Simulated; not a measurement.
**What isotropic strain +1.50 % does to PbS**

Start from PbS in the rock salt structure (space group Fm-3m, No. 225; a = 5.975 Å).

The change: every lattice vector is stretched by 1.50 %, atoms relaxed at fixed cell.

The values are results of r2SCAN (PAW; 500 eV plane waves; no SOC), not measurements. Γ-centred 10×10×10 mesh, Fermi–Dirac width 0.05 eV.

```csv
quantity,base,changed,shift
volume per atom,26.66 Å³,27.88 Å³,+1.22 Å³
space group,Fm-3m (No. 225),Fm-3m (No. 225),–
shortest interatomic distance,2.987 Å,3.032 Å,+0.045 Å
energy relative to the base (free energy F),0 meV/atom,+9.3 meV/atom,+9.3 meV/atom
pressure,-0.01 GPa,-2.35 GPa,-2.346 GPa
band gap,0.69 eV,0.84 eV,+0.15 eV
gap character,direct at L,direct at L,–
mean gap deformation potential ΔEg/Δln V,–,+3.4 eV,–
width of the top valence band,3.46 eV,3.12 eV,-0.34 eV
electron mass,"0.19 mₑ along k, 0.17 mₑ across (at L)","0.22 mₑ along k, 0.17 mₑ across (at L)",–
"valley order (the lowest conduction-band minima on the path, energy above the VBM, named in the base's zone)","L along ⟨111⟩ 0.69 eV; a point along ⟨110⟩, about 0.6 Å⁻¹ from Γ 1.58 eV","L along ⟨111⟩ 0.84 eV; a point along ⟨110⟩, about 0.6 Å⁻¹ from Γ 1.69 eV",–
```

Spin-orbit coupling, missing from the scalar runs, can matter with Pb. Effective masses come from finite differences of ±0.01 Å⁻¹. Along k means along the line from Γ to the band edge. No phonon test of stability was made.
